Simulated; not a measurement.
**AlSb: response to strain**

Start from AlSb in the zinc blende structure (space group F-43m, No. 216; a = 6.157 Å). Axes: x, y, z lie along the cube axes.

Strains are applied to the cell and any free atomic positions relax; under biaxial strain the out-of-plane vector relaxes too; under stress the whole cell relaxes.

Level of theory: PBEsol, PAW, cutoff 420 eV, without spin-orbit coupling, earlier PAW set.

Notes on the quantities. pressure: mean of the normal stresses, compression positive.

```tsv
case	pressure	gap character	smallest direct gap	band gap
base	0.01 GPa	indirect, Γ → Γ–X (92 % along)	1.48 eV	1.14 eV
biaxial strain +1.29 %, plane normal [110], relaxed out of plane	-0.91 GPa	indirect, Γ → R	1.22 eV	1.04 eV
isotropic strain −4.54 %	10.16 GPa	–	2.61 eV	0.86 eV
isotropic strain +2.32 %	-3.17 GPa	direct at Γ	–	0.96 eV
uniaxial stress, 2 GPa compression along z	–	indirect, Γ → Γ–M (86 % along)	1.38 eV	0.72 eV
```

A biaxial case was relaxed in a doubled cell and then solved in the primitive one. With Sb present, leaving out spin-orbit coupling can change the band edges. Beyond what the load breaks, stability against distortions was not tested. Labels are those of the standard path for the cell's own space group.
